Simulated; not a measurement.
Data:

```yaml
crystal:
  lattice:
    - [0.00000, 2.03759, 2.03759]
    - [2.02262, 0.01497, 2.02262]
    - [2.02262, 2.02262, 0.01497]
  atoms:
    - { symbol: Al, position: [0.50000, 0.50000, 0.50000] }
    - { symbol: N, position: [0.00000, 0.00000, 0.00000] }
```

No spin polarisation.

A single point on AlN with a change (tensor shear ε_yz = +0.74 %), its geometry relaxed with PBEsol.

The values are results of r2SCAN/PAW, scalar-relativistic without spin-orbit coupling, not measurements. k-mesh 14×14×14 (Γ-centred); smearing 0.05 eV (Fermi–Dirac).

Q: What is the computed gap character?

A: Indirect, Γ → X.

Q: What is the computed band gap?

A: 5.26 eV.

Single points use the geometry relaxed with PBEsol. The cells carry an imposed strain or load. Stability against distortions was not tested. The cell was made from AlN in the rock salt structure (space group Fm-3m, No. 225; a cell from a computed database, its experimental status unchecked) by this change: tensor shear ε_yz = +0.74 %. This is not the structure that AlN has at room temperature and ambient pressure.
